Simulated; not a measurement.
Consider this model of molten silicon (Si80). The frame is taken from the liquid, at a set temperature of 1900 K (mean kinetic temperature of the stretch 1708 K), run with the CHGNet potential and a short-range wall. The volume is set by the preparation, not predicted. It is a model cell: composition and starting density were chosen by hand, and all elements were melted together. Levels lie close to the Fermi energy in this frame, and no moments were tried. The stretch lasted under a few ps.

```
Si
1.0
   11.59229     0.00000     0.00000
    0.00000    11.59229     0.00000
    0.00000     0.00000    11.59229
Si
80
Cartesian
  3.73826   1.58806  11.01654
  1.25960  10.53214   5.40771
  9.47413   6.44822   0.50828
  1.20560   7.78174   3.89278
 10.89572   9.48662   9.29159
  4.63059   1.73524   1.65286
  2.10000   7.48693   1.65794
 11.25330   9.94666   2.26604
  9.40695   9.30554   0.76386
  6.73149  11.02919   8.77107
  3.30958   2.36125   3.31516
  3.46461  10.26004   0.13155
 11.23402  10.73885  11.28235
  5.78491   6.61017   8.78341
  9.72302   6.53214   9.88687
 10.88972   4.39474  10.63769
  8.68191  10.32472   3.21655
 10.39327   0.99019   4.45594
  5.48319  11.47763   0.31794
 11.04354   3.31261   1.44106
  0.03319   0.93791   7.41303
  4.65776   3.40452   5.09335
 10.23034   2.53331   6.32343
  4.34158   3.87850   8.38369
  2.12418   9.63832   2.34898
  2.59531   6.93405   5.68568
  7.54752   1.93806   6.51001
  1.12823   2.33129  11.31065
  6.43344   2.14667   8.73135
  6.93082   5.21636   3.77338
  0.55318   6.78354  11.51687
  1.66080   0.10246   0.98896
  4.77532   4.00035  10.91768
  8.68867   3.58991   4.81277
  4.83684   7.39174   0.14017
  7.97800   9.10835   7.96009
  2.66192   9.94273   7.63888
  6.98588   9.29213   0.94362
  9.60634   2.47909  10.98737
  6.01839   8.12206   2.95820
  4.95416   4.09731   2.52826
  3.64404   1.52835   6.16325
  6.98307   7.89273  10.58908
  1.14542   1.40693   5.14156
  9.06142   2.67181   2.72470
  0.66825   3.75195   5.04859
  7.14248  11.14558   6.01611
  1.60841   8.08397   9.70121
  9.88389   0.27668   1.89528
 10.32534   5.19155   6.47926
  8.24985   7.84009   5.78728
  8.51227   7.36955   3.42182
  6.90864   2.65015  10.84639
  0.18138   4.28198   8.47320
  4.49772   8.37679   9.61610
  9.04511   5.14893   2.67266
 11.20491   5.89412   3.59423
  2.19549   2.92471   7.62608
  6.38964   0.74884   2.52993
  8.19417   6.15736   8.10353
  6.29576  10.45516   3.52144
  8.06072   4.24335   0.75996
  1.74240  10.32384   9.99173
  0.74013   6.84731   7.70118
  3.94809  10.12574   4.35259
  1.78698   1.03553   9.34931
  4.33498  11.18276   6.66839
 10.64395   7.56194   5.48303
  9.36968  10.97620   7.90436
  7.98910   0.94758   0.62101
  8.19281  10.75055  10.83744
  6.29392   6.83878   6.45213
  6.70633   2.41465   4.44538
 10.46804   9.89777   5.74616
  4.37131   0.65857   8.94176
  4.49186   7.67911   5.11847
 11.05769   7.50305   1.84189
  2.08125   4.78530   0.32127
  2.60329   4.46018   4.20726
  2.19820   5.08688   8.90738
```

These are PBE, scalar-relativistic without spin-orbit coupling (plane waves to 420 eV, PAW) values and carry that method's errors. Sampling: one k-point at (1/4, 1/4, 1/4); Fermi-Dirac width 0.1 eV; no spin polarisation. One k-point is coarse where levels lie close to the Fermi energy, as here: forces can move by some tenths of an eV/Å on a denser mesh.

Question: What static pressure (without the ions' kinetic part) does the frame have on this sampling and cutoff?

Answer: -1.34 GPa

Question: Which atoms bear the largest forces, and how large is the r.m.s. force component?

Answer: Si76 (3.46 eV/Å along [0.81, 0.47, -0.34]), Si42 (3.46 eV/Å along [-0.49, 0.81, -0.32]), Si26 (3.30 eV/Å along [-0.90, -0.42, 0.15]), Si67 (3.06 eV/Å along [0.66, -0.75, 0.06]), Si61 (2.86 eV/Å along [-0.06, -0.72, 0.69]), Si59 (2.75 eV/Å along [0.60, 0.77, -0.23]), Si80 (2.52 eV/Å along [0.74, 0.50, 0.45]), Si11 (2.16 eV/Å along [-0.73, -0.17, 0.66]). The r.m.s. component is 0.84 eV/Å.
